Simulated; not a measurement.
Consider GaS (space group P6_3/mmc, No. 194; a = 3.5793 Å, c = 15.5652 Å; layered, stacked along the Cartesian z axis).

Method: r2SCAN+rVV10 (PAW; 500 eV plane waves; no spin-orbit coupling).

Carriers are added at fixed cell with a uniform background; the Fermi–Dirac width is that of 300 K.

One change was made to it. Results:

| quantity | base | after |
|---|---|---|
| gap between the host's bands | 1.86 eV | 1.83 eV |
| largest internal atomic displacement | – | 0.047 Å |
| Fermi level relative to the doped band's edge (positive inside the band; to 0.05 eV) | – | +0.60 eV |
| gap character | indirect, Γ → M | indirect, Γ → K |

**Question.** Which change produced these results?
A) electrons 1.0×10^22 cm⁻³
B) electrons 7.0×10^21 cm⁻³
C) holes 3.0×10^21 cm⁻³
D) holes 7.0×10^21 cm⁻³

**Answer.** B, electrons 7.0×10^21 cm⁻³. For comparison, the gap between the host's bands in the other runs: electrons 1.0×10^22 cm⁻³ gives 1.72 eV; holes 7.0×10^21 cm⁻³ gives 1.99 eV; holes 3.0×10^21 cm⁻³ gives 1.93 eV.

Carriers are added with a uniform compensating background; total energy and stress of such cells depend on the potential's zero and are not compared; many-body gap narrowing is missing at this level. Gaps are Kohn–Sham eigenvalue differences; semilocal functionals usually give less than the measured gap. Stability against distortions was not tested.
